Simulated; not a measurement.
We look at the energy of one form of Ti over another. The value is E(A) − E(B), in meV per atom.

A: Ti (bcc, Im-3m), 1 atom in the cell; spin state with PBE: run without spin, k-point mesh 26×26×26 on the run's own vectors.
```
Ti
1.0
   -1.62980     1.62980     1.62980
    1.62980    -1.62980     1.62980
    1.62980     1.62980    -1.62980
Ti
1
Direct
  0.00000   0.00000   0.00000
```

B: Ti (hcp, P6₃/mmc), 2 atoms in the cell; spin state with PBE: run without spin, k-point mesh 24×24×14 on the run's own vectors.
Ti is taken in the hexagonal space group P6₃/mmc (No. 194), the hcp (Mg type) structure, Pearson symbol hP2. Lattice parameters: a = b = 2.9389 Å, c = 4.6553 Å, α = β = 90.00°, γ = 120.00°. Ti on 2d has 12 Ti at 2.880–2.939 Å (anticuboctahedral). (Neighbours: up to the widest gap in distance over summed covalent radii, below 1.35, at either atom.)

Computed with an electronic-structure code (plane waves, PAW), its PAW set soft_1, cutoff 420 eV. The structures are at rest with PBE. Neutral cells; Fermi-Dirac smearing of at most 0.10 eV in the solids, energies taken to zero width. A dispersion term (D3(BJ), or D4 for r2SCAN) was computed beside these levels and is taken off wherever the name lacks it. Nuclei at rest; no vibrational terms. No phonons were computed, so the higher form may be unstable once its symmetry is let go.

Task: Estimate the value that PBE returns for this input.

Result: 110 meV/atom for A less B, so Ti (hcp, P6₃/mmc) (B) lies lower.

The program is a first-principles code.
